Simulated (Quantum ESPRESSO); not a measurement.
Refining one setting for KMgF3 (P1, 5 atoms in the cell)

```
CELL_PARAMETERS angstrom
      3.97847     0.00000     0.00000
      0.00000     3.97847     0.00000
      0.00000     0.00000     3.97847
ATOMIC_POSITIONS crystal
  K  0.49652 0.50768 0.50172
  Mg 0.99816 0.00383 0.99925
  F  0.00598 0.49305 0.00291
  F  0.50156 0.99730 0.99819
  F  0.99779 0.99814 0.49793
```

Method of the run: PBEsol, GBRV 1.5 ultrasoft (PBESOL) pseudopotentials (plane waves; Quantum ESPRESSO).

The starting cell comes from a database of computed structures (which also holds hypothetical and non-ambient phases and stackings), without a prior relaxation at this level. Its atoms were displaced at random from the sites of space group no. 221.

Held fixed: ecutwfc = 40 Ry; occupations = smearing; smearing = gaussian; degauss = 0.0036749 Ry; potentials = {K: k_pbesol_v1.4.uspp.F.UPF, Mg: mg_pbesol_v1.4.uspp.F.UPF, F: f_pbesol_v1.4.uspp.F.UPF}; K_POINTS = automatic 7 7 7 0 0 0; conv_thr = 1e-09 Ry.

ΔF is the free energy per atom less that of the last row (640 Ry).

```
ecutrho  ΔF (meV/atom)  pressure (GPa)  largest force (eV/Å)  gap on the mesh (eV)  iterations
-------  -------------  --------------  --------------------  --------------------  ----------
80 Ry            -36.0            2.42                 0.404                 7.252           9
120 Ry           -0.62           -0.05                 0.396                 7.216           9
160 Ry           -0.07           -0.16                 0.394                 7.206           8
200 Ry            0.09           -0.15                 0.394                 7.206           9
240 Ry            0.08           -0.15                 0.394                 7.206           9
320 Ry            0.04           -0.15                 0.394                 7.206           9
400 Ry            0.02           -0.15                 0.394                 7.206           9
480 Ry            0.00           -0.15                 0.394                 7.206           8
640 Ry            0.00           -0.15                 0.394                 7.206           8
```

Pressure within 0.5 GPa of the last row: from ecutrho = 120 Ry on; the one before it is off by 2.6 GPa. The value it settles on is -0.2 GPa at this level of theory and with the other settings as held.

Energy within 0.5 meV/atom of the last row: from ecutrho = 160 Ry on; the one before it is off by 0.62 meV/atom.

The gap is read on the k-point mesh of the run and can differ from the gap over the whole zone at this level.
